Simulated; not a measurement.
## A computed series for CaVO3: magnetic orders

Take CaVO3 in the cubic perovskite structure (space group Pm-3m, No. 221; a = 3.7537 Å; a cell from a computed database, its experimental status unchecked) as the base.

Each order is relaxed in cell and atoms; arrows give the starting signs on the magnetic atoms.

Calculations: PBEsol, scalar-relativistic without spin-orbit coupling.

Notes on the quantities. space group: of the atoms, moments ignored.

```csv
change,shortest interatomic distance,space group
base,3.547 bohr,Pm-3m (No. 221)
"↑↓ start, q = (1/2, 1/2, 1/2), 10 atoms",3.547 bohr,Pm-3m (No. 221)
"↑↓ start, q = (0, 1/2, 1/2), 10 atoms",3.546 bohr,Pm-3m (No. 221)
non-magnetic,3.547 bohr,Pm-3m (No. 221)
"↑↓ start, q = (0, 0, 1/2), 10 atoms",3.547 bohr,Pm-3m (No. 221)
```

Whether these cells are dynamically stable was not tested. Starting moments died away, wholly or in part, for ↑↓ start, q = (1/2, 1/2, 1/2), 10 atoms, the base, ↑↓ start, q = (0, 1/2, 1/2), 10 atoms and ↑↓ start, q = (0, 0, 1/2), 10 atoms; another magnetic solution may exist. No Hubbard U is applied, and correlation can decide whether such a compound is a metal. All final runs are without spin polarisation, so every row describes the same non-magnetic state, and the difference in the last digit of the distances is residue of the relaxation, not an effect of magnetic order. An odd electron count without spin: CaVO3. Many cubic perovskites are stable only at high temperature; tilts and polar distortions were not tested.
